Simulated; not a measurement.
One structure in several materials: (110) film, 4 layers, bare

The numbers are results of PBE (plane waves to 420 eV, PAW), not measurements.

Model cells with vacuum, each cut from its own PBE crystal and relaxed in the symmetry of the start; in-plane lattice held, smallest surface cell. Spin was allowed only where a name says so.

Spin-orbit coupling is left out.

```json
[
 {"material": "GaN (zinc blende, the less common polytype)", "gap (eV)": "(withheld)"},
 {"material": "BP (zinc blende)", "gap (eV)": "0.78"},
 {"material": "AlN (zinc blende, the less common polytype)", "gap (eV)": "(withheld)"},
 {"material": "BN (zinc blende)", "gap (eV)": "2.61"},
 {"material": "SiC (zinc blende, 3C)", "gap (eV)": "0.82"}
]
```

Task: Complete the blanks.

Result: 
- GaN (zinc blende, the less common polytype), gap (eV): 1.52
- AlN (zinc blende, the less common polytype), gap (eV): 2.45
